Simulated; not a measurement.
The parent structure is C in the diamond structure (space group Fd-3m, No. 227; a = 3.5716 Å). Axes: x, y, z lie along the cube axes.

Level of theory: PBE (PAW, no spin-orbit coupling).

For the base:

| Property | Result |
|---|---|
| Valence-band top at Γ | 0.00, 0.00, 0.00 eV |
| Valley order | a point along ⟨100⟩, about 1.2 Å⁻¹ from Γ 4.13 eV |

Modification: tensile biaxial strain of 2.50 % in the plane normal to [111], as in epitaxy on a mismatched substrate; the out-of-plane cell vector and the atoms relax.

Question: Predict the new energy relative to the base.

Answer: The energy grows by 26 meV/atom.

Question: Predict the new out-of-plane strain.

Answer: The out-of-plane strain comes out as -0.24 %.

Question: Estimate the effect on the valence-band top at Γ.

Answer: The valence-band top at Γ (three highest levels, from the VBM) becomes 0.00, -0.01, -0.01 eV (base: 0.00, 0.00, 0.00 eV).

Question: How does this affect the valley order?

Answer: The valley order (the lowest conduction-band minima on the path, energy above the VBM, named in the base's zone) goes from a point along ⟨100⟩, about 1.2 Å⁻¹ from Γ 4.13 eV to a point along [001], about 1.3 Å⁻¹ from Γ 3.99 eV; Γ 5.20 eV.

The levels and masses belong to the bands next to the band gap. Whether these cells are dynamically stable was not tested.
